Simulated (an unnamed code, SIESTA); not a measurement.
An unnamed-code input for a self-consistent single point of CoNiGe (P6_3/mmc, 6 atoms in the cell) (DFT, PBEsol, plane waves, PAW files made with PBE):

Unnamed-code input:
```yaml
crystal:
  lattice:
    - [3.914238, 0.000000, 0.000000]
    - [-1.957119, 3.389829, 0.000000]
    - [0.000000, 0.000000, 4.980693]
  atoms:
    - { symbol: Co, position: [0.000000, 0.000000, 0.500000] }
    - { symbol: Co, position: [0.000000, 0.000000, 0.000000] }
    - { symbol: Ni, position: [0.333333, 0.666667, 0.750000] }
    - { symbol: Ni, position: [0.666667, 0.333333, 0.250000] }
    - { symbol: Ge, position: [0.333333, 0.666667, 0.250000] }
    - { symbol: Ge, position: [0.666667, 0.333333, 0.750000] }
kpoints:
  mp_grid: { grid: [9, 9, 6] }
hamiltonian:
  xc: pbesol
  pseudopotentials: { paw: { folder: ./paw }, kind: paw }
scf:
  occupations: { method: fermi_dirac, width: 0.0073 Ry }
output:
  forces: true
  eigenvalues: true
  stress: true
```

Q: Write the same calculation as an input for SIESTA.

A: One input that does it (others would too):

```
# files in the folder: Co.psml Ni.psml Ge.psml (PseudoDojo PBEsol standard)
SystemName  CoNiGe
SystemLabel conige

NumberOfAtoms                6
NumberOfSpecies              3
%block ChemicalSpeciesLabel
  1 27 Co
  2 28 Ni
  3 32 Ge
%endblock ChemicalSpeciesLabel
LatticeConstant              1.0 Bohr
%block LatticeVectors
     7.396837807    0.000000000    0.000000000
    -3.698418903    6.405848419    0.000000000
     0.000000000    0.000000000    9.412145681
%endblock LatticeVectors
AtomicCoordinatesFormat      Ang
%block AtomicCoordinatesAndAtomicSpecies
     0.000000000    0.000000000    2.490346500  1
     0.000000000    0.000000000    0.000000000  1
    -0.000001957    2.259887130    3.735519750  2
     1.957120957    1.129941870    1.245173250  2
    -0.000001957    2.259887130    1.245173250  3
     1.957120957    1.129941870    3.735519750  3
%endblock AtomicCoordinatesAndAtomicSpecies

XC.functional                GGA
XC.authors                   PBEsol
PAO.BasisSize                DZP
PAO.EnergyShift              0.01 Ry
MeshCutoff                   400 Ry
%block kgrid.MonkhorstPack
    9   0   0  0.0
    0   9   0  0.0
    0   0   6  0.0
%endblock kgrid.MonkhorstPack
OccupationFunction           FD
ElectronicTemperature        1160.45 K

MaxSCFIterations             150
SCF.Mixer.Method             Pulay
SCF.Mixer.Weight             0.25
SCF.Mixer.History            6
SCF.DM.Tolerance             1.0E-04
Diag.ParallelOverK           true
WriteForces                  true
```

Basis, cutoffs, solver keys and any potentials are the target program's own. This input uses DFT, GGA PBEsol, numerical atomic orbitals DZP, PseudoDojo PBEsol standard norm-conserving potentials (rewritten from UPF to PSML). The width in Ry is rounded to four decimals. Both were run: pressure 4.65 GPa in the unnamed code and 7.68 in SIESTA. The unnamed code's pressure is the one without its finite-basis correction.

On the unnamed code: the starting cell comes from a database of computed structures (which also holds hypothetical and non-ambient phases and stackings), without a prior relaxation at this level. For this run, on top of that: lattice scaled by 0.98. Spin polarisation is off. With a pressure of about 5 GPa the cell is away from its equilibrium volume at this level.

On SIESTA: the starting cell comes from a database of computed structures (which also holds hypothetical and non-ambient phases and stackings), without a prior relaxation at this level. For this run, on top of that: lattice scaled by 0.98. Spin polarisation is off. Values carry the incompleteness of an atom-centred basis. With a pressure of about 8 GPa the cell is away from its equilibrium volume at this level.
